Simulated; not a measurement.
CaO under load (space group Fm-3m), PBE, rigid bands. Condition of this run: hydrostatic pressure of -4.4 GPa (compression positive) (the target of the relaxation). Band gap 3.66 eV, N_c = 4.02e19 cm⁻³ and N_v = 1.57e20 cm⁻³ at 300 K, conductivity masses of 0.585 mₑ (electrons) and 1.45 mₑ (holes). Take k_BT = 0.02585 eV.

Problem. A film of it is 2 nm thick. Estimate the confinement energies in an infinite well.

Solution. ħ²π²/(2m t²) = 0.376 eV·nm²/(m/mₑ × t²) gives 161 meV for electrons and 64.8 meV for holes, so the gap would widen to about 3.89 eV. Finite barriers and nonparabolic bands lower this, and with several valleys or bands the heaviest mass along the normal sets the lowest level, not this average.

Problem. Find the intrinsic carrier density and the intrinsic Fermi level.

Solution. n_i = √(N_c N_v) exp(−E_g/2k_BT) = 7.94e19 × exp(−70.79) = 1.4e-11 cm⁻³. The level lies (k_BT/2) ln(N_v/N_c) = 18 meV from mid-gap (positive towards the conduction band). Each 0.1 eV added to the gap lowers n_i by a factor of 6.9.

Problem. What thermal injection velocity √(2k_BT/πm) limits a ballistic channel?

Solution. 7.03e6 cm/s for electrons and 4.47e6 cm/s for holes, a ratio of √(m_h/m_e) = 1.57, for dilute carriers.

Rigid bands with the computed gap; masses take one relaxation time for all states. Spin-orbit coupling is left out; where it splits the top of the valence band, N_v and the p-type Seebeck coefficient come out somewhat high without it. Geometry: cell and atoms relaxed with PBEsol.
